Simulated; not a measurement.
## A computed series for LiH: response to strain

Consider LiH in the rock salt structure (space group Fm-3m, No. 225; a = 4.0054 Å). Axes: x, y, z lie along the cube axes.

Strains are applied to the cell and any free atomic positions relax; under biaxial strain the out-of-plane vector relaxes too; under stress the whole cell relaxes.

Calculations: unnamed code, r2SCAN, PAW, cutoff 500 eV, no spin-orbit coupling.

Notes on the quantities. energy relative to the base: free energy F; pressure: mean of the normal stresses, compression positive.

```csv
variant,gap character,energy relative to the base,electron mass,pressure
base,direct at X,0 meV/atom,"0.13 mₑ along k, 0.98 mₑ across (at X)",0.00 GPa
"biaxial strain +1.80 %, plane normal [001], relaxed out of plane","indirect, M → X",+1.4 meV/atom,"0.13 mₑ along k, 0.98 mₑ across (at X)",-1.00 GPa
"biaxial strain +1.90 %, plane normal [001], relaxed out of plane","indirect, M → X",+1.6 meV/atom,"0.13 mₑ along k, 0.98 mₑ across (at X)",-1.05 GPa
isotropic strain +1.76 %,direct at X,+2.4 meV/atom,"0.13 mₑ along k, 0.98 mₑ across (at X)",-1.74 GPa
isotropic strain +3.85 %,direct at X,(withheld),(withheld),(withheld)
uniaxial strain ε_yy = −2.18 %,"indirect, M → X",+1.1 meV/atom,"0.13 mₑ along k, 0.98 mₑ across (at X)",0.86 GPa
uniaxial strain ε_yy = −0.84 %,"indirect, M → X",+0.2 meV/atom,"0.13 mₑ along k, 0.98 mₑ across (at X)",0.31 GPa
"uniaxial stress, 5 GPa compression along x","indirect, M → X",+5.9 meV/atom,"0.12 mₑ along k, 0.98 mₑ across (at X)",–
```

What belongs in the blanks?


- isotropic strain +3.85 %, energy relative to the base: +11 meV/atom
- isotropic strain +3.85 %, electron mass: 0.14 mₑ along k, 0.98 mₑ across (at X)
- isotropic strain +3.85 %, pressure: -3.39 GPa

Effective masses come from finite differences of ±0.01 Å⁻¹. Along k means along the line from Γ to the band edge. Beyond what the load breaks, stability against distortions was not tested. k-point labels follow each cell's own Brillouin zone.
